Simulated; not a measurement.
```xyz
7
Lattice="3.1540 0.0000 0.0000 -1.5770 2.7314 0.0000 0.0000 0.0000 31.7000" Properties=species:S:1:pos:R:3 pbc="T T T"
S      1.5770     0.9105     9.1064
Mo     0.0000     1.8210    10.6682
S      1.5770     0.9105    12.2765
Zr     1.5770     0.9105    14.8959
Zr     0.0000     0.0000    17.4768
Zr     1.5770     0.9105    20.1137
Zr     0.0000     0.0000    22.5825
```

Computed with PBE+D3(BJ) (plane waves to 420 eV, PAW). Spin–orbit coupling is left out; the runs are not spin-polarised. Its k-point mesh 15×15×1, Fermi–Dirac width 0.05 eV. A dipole correction is on.

Name the layers and their stacking, and give its binding and band alignment.

Zr-slab (1×1) on MoS2 (1×1), started at parallel, shifted by (1/3,2/3) (MoS2 trigonal-prismatic (1H); facing Zr atop S, held by symmetry; layers strained to one cell); heights relaxed from a spacing of 2.9 Å at this fixed registry, which need not be a minimum against sliding; another start can end elsewhere.
| Property | Result |
|---|---|
| step of the vacuum level across the stack (top less bottom) | -0.55 eV |
| in-plane strain of Zr-slab against the same thin slab relaxed alone | +0.1 % |
| interaction energy of the frozen layers | -128.7 meV/Å² |
| interaction energy without the D3 term at this geometry | -72.1 meV/Å² |
| work functions of the lower and upper faces | 4.81 and 4.26 eV |
| estimate of the barrier from a rigid shift of the sheet's edges | withheld, since binding this strong or this close can mix the sheet's bands with the metal's |
| work function of the free Zr-slab face | 4.24 eV |
| electron barrier by the Schottky–Mott rule, from the layers frozen as in the stack | 0.16 eV |
